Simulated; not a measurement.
# Response to strain in TlBiS2

Consider TlBiS2 (space group R-3m, No. 166; a = 4.1572 Å, c = 22.3342 Å (hexagonal axes)).

Strains are applied to the cell and any free atomic positions relax.

Method: PBE (PAW, no spin-orbit coupling).

Notes on the quantities. energy relative to the base: free energy F.

```tsv
isotropic strain (%)	energy relative to the base (meV/atom)
0	0.0
0.6	1.1
1.2	4.4
1.8	?
2.4	16.9
3	25.8
```

Q: Fit ΔE = Aε² + Bε³ (ε in %) to the rows shown and predict the withheld row.

A: Least squares on the printed values gives A = 3.19 and B = -0.11 meV/atom (largest residual 0.0 meV/atom); this predicts 9.7 meV/atom, and the run gives 9.7 meV/atom, in agreement.

Whether these cells are dynamically stable was not tested.
